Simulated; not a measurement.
Base system: CdTe in the zinc blende structure (space group F-43m, No. 216; a = 6.558 Å). Axes: x, y, z lie along the cube axes.

Level of theory: r2SCAN, no spin-orbit coupling, earlier PAW set.

Strains are applied to the cell and any free atomic positions relax; under biaxial strain the out-of-plane vector relaxes too; under stress the whole cell relaxes.

One change was made to it. Results:

The valence-band top at Γ (three highest levels, from the VBM) changes from 0.00, 0.00, 0.00 eV to 0.00, 0.00, -0.19 eV; the band gap drops by 0.10 eV (1.16 eV → 1.06 eV); the volume per atom rises by 0.27 Å³ to 35.53 Å³; the electron mass (principal values) changes from 0.089 mₑ (at Γ) to 0.087 mₑ (at Γ).

### Question
What was done to the base?
A. uniaxial stress, 1 GPa tension along z
B. biaxial strain −1.31 %, plane normal [001], relaxed out of plane
C. biaxial strain −4.94 %, plane normal [001], relaxed out of plane

### Answer
A, uniaxial stress, 1 GPa tension along z. For comparison, the valence-band top at Γ in the other runs: biaxial strain −4.94 %, plane normal [001], relaxed out of plane gives 0.00, 0.00, -0.47 eV; biaxial strain −1.31 %, plane normal [001], relaxed out of plane gives 0.00, 0.00, -0.11 eV.

Spin-orbit coupling, missing from the scalar runs, can matter with Te. Masses are band curvatures over ±0.01 Å⁻¹ around the edge. One number stands for values within 4 % of each other. Stability under load was not tested beyond the relaxation.
